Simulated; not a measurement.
Start of a relaxation of fluorite-type NiSi2 (0 0 1) on Si0.875Ge0.125, ordered (0 0 1), Al on 1 of 2 substrate sites at each interface (film strained to the substrate, faces as cut), prepared with a machine-learned potential:

```yaml
crystal:
  lattice:
    - [5.50034, 0.00000, -0.05570]
    - [0.00000, 5.50034, -0.01928]
    - [2.03116, -2.84695, 23.71192]
  atoms:
    - { symbol: Ge, position: [0.90757, 0.11199, 0.14194] }
    - { symbol: Si, position: [0.41400, 0.60206, 0.14378] }
    - { symbol: Si, position: [0.14439, 0.88677, 0.20136] }
    - { symbol: Si, position: [0.64154, 0.39270, 0.20301] }
    - { symbol: Al, position: [0.35431, 0.95366, 0.01912] }
    - { symbol: Si, position: [0.01628, 0.63290, 0.04253] }
    - { symbol: Si, position: [0.65977, 0.82780, 0.08454] }
    - { symbol: Si, position: [0.19688, 0.32148, 0.08381] }
    - { symbol: Ge, position: [0.83915, 0.24236, 0.37586] }
    - { symbol: Si, position: [0.34118, 0.74310, 0.37541] }
    - { symbol: Si, position: [0.07941, 0.02408, 0.43404] }
    - { symbol: Si, position: [0.57040, 0.53419, 0.43399] }
    - { symbol: Si, position: [0.37321, 0.17154, 0.25923] }
    - { symbol: Si, position: [0.87529, 0.67394, 0.25952] }
    - { symbol: Si, position: [0.60546, 0.95518, 0.31661] }
    - { symbol: Si, position: [0.11180, 0.45997, 0.31695] }
    - { symbol: Al, position: [0.27978, 0.34068, 0.49877] }
    - { symbol: Si, position: [0.80253, 0.81297, 0.48958] }
    - { symbol: Ni, position: [0.11309, 0.57546, 0.73876] }
    - { symbol: Ni, position: [0.60145, 0.11540, 0.74199] }
    - { symbol: Ni, position: [0.65012, 0.54621, 0.63155] }
    - { symbol: Ni, position: [0.12947, 0.00339, 0.62960] }
    - { symbol: Ni, position: [0.06438, 0.70449, 0.95578] }
    - { symbol: Ni, position: [0.55336, 0.21523, 0.95654] }
    - { symbol: Ni, position: [0.58826, 0.66508, 0.84723] }
    - { symbol: Ni, position: [0.08234, 0.13815, 0.84766] }
    - { symbol: Si, position: [0.38256, 0.81188, 0.68809] }
    - { symbol: Si, position: [0.88146, 0.30468, 0.68587] }
    - { symbol: Si, position: [0.87472, 0.80965, 0.68925] }
    - { symbol: Si, position: [0.37410, 0.30662, 0.68390] }
    - { symbol: Si, position: [0.99362, 0.65422, 0.56338] }
    - { symbol: Si, position: [0.46793, 0.18721, 0.57888] }
    - { symbol: Si, position: [0.42751, 0.74910, 0.57716] }
    - { symbol: Si, position: [0.90141, 0.23380, 0.58103] }
    - { symbol: Si, position: [0.31949, 0.94108, 0.90924] }
    - { symbol: Si, position: [0.81159, 0.44032, 0.90848] }
    - { symbol: Si, position: [0.81782, 0.93475, 0.91130] }
    - { symbol: Si, position: [0.32244, 0.42692, 0.90606] }
    - { symbol: Si, position: [0.84856, 0.87733, 0.79433] }
    - { symbol: Si, position: [0.34484, 0.38116, 0.79970] }
    - { symbol: Si, position: [0.34571, 0.86764, 0.79468] }
    - { symbol: Si, position: [0.84884, 0.37324, 0.80019] }
```

All values below come from PBE (plane waves to 420 eV, PAW). Scalar-relativistic, without spin–orbit coupling; the runs are not spin-polarised. Its k-point mesh 5×5×1, Fermi–Dirac width 0.05 eV.

Held fixed: cell quantities a, b, gamma; free forces relaxed under 0.04 eV/Å.

Question: What does it relax into, and how much energy is released?

Answer: The energy falls by 1.363 eV, and the end has space group P1.

```yaml
crystal:
  lattice:
    - [5.49862, -0.00109, -0.14850]
    - [-0.00169, 5.49927, -0.11038]
    - [1.62956, -3.24028, 23.56607]
  atoms:
    - { symbol: Ge, position: [0.84839, 0.09737, 0.14041] }
    - { symbol: Si, position: [0.34697, 0.59691, 0.14192] }
    - { symbol: Si, position: [0.09002, 0.88597, 0.20065] }
    - { symbol: Si, position: [0.58174, 0.38742, 0.20083] }
    - { symbol: Al, position: [0.35235, 0.00198, 0.02575] }
    - { symbol: Si, position: [0.86898, 0.52393, 0.02249] }
    - { symbol: Si, position: [0.61044, 0.79465, 0.08284] }
    - { symbol: Si, position: [0.10375, 0.32384, 0.08168] }
    - { symbol: Ge, position: [0.80160, 0.25510, 0.37578] }
    - { symbol: Si, position: [0.30451, 0.75615, 0.37480] }
    - { symbol: Si, position: [0.04305, 0.03638, 0.43418] }
    - { symbol: Si, position: [0.54080, 0.55501, 0.43455] }
    - { symbol: Si, position: [0.32520, 0.17560, 0.25850] }
    - { symbol: Si, position: [0.82609, 0.67536, 0.25822] }
    - { symbol: Si, position: [0.56096, 0.96274, 0.31585] }
    - { symbol: Si, position: [0.06877, 0.46635, 0.31638] }
    - { symbol: Al, position: [0.27363, 0.34308, 0.49586] }
    - { symbol: Si, position: [0.77780, 0.84100, 0.49451] }
    - { symbol: Ni, position: [0.14837, 0.59119, 0.74213] }
    - { symbol: Ni, position: [0.64676, 0.08794, 0.74202] }
    - { symbol: Ni, position: [0.67395, 0.50736, 0.62833] }
    - { symbol: Ni, position: [0.17137, 0.00859, 0.62860] }
    - { symbol: Ni, position: [0.10625, 0.73079, 0.96184] }
    - { symbol: Ni, position: [0.61494, 0.24336, 0.96476] }
    - { symbol: Ni, position: [0.62746, 0.66443, 0.85391] }
    - { symbol: Ni, position: [0.12631, 0.16519, 0.85430] }
    - { symbol: Si, position: [0.41194, 0.79470, 0.68502] }
    - { symbol: Si, position: [0.91390, 0.29714, 0.68524] }
    - { symbol: Si, position: [0.90757, 0.80106, 0.68574] }
    - { symbol: Si, position: [0.40771, 0.30140, 0.68543] }
    - { symbol: Si, position: [0.98025, 0.67038, 0.56745] }
    - { symbol: Si, position: [0.50372, 0.14556, 0.56336] }
    - { symbol: Si, position: [0.43237, 0.71346, 0.57424] }
    - { symbol: Si, position: [0.94200, 0.22139, 0.57369] }
    - { symbol: Si, position: [0.36831, 0.95652, 0.91386] }
    - { symbol: Si, position: [0.86525, 0.45342, 0.91232] }
    - { symbol: Si, position: [0.86622, 0.95469, 0.91423] }
    - { symbol: Si, position: [0.36983, 0.45297, 0.91376] }
    - { symbol: Si, position: [0.88731, 0.87748, 0.79935] }
    - { symbol: Si, position: [0.38658, 0.37746, 0.79904] }
    - { symbol: Si, position: [0.38667, 0.87772, 0.79897] }
    - { symbol: Si, position: [0.88793, 0.37732, 0.79793] }
```
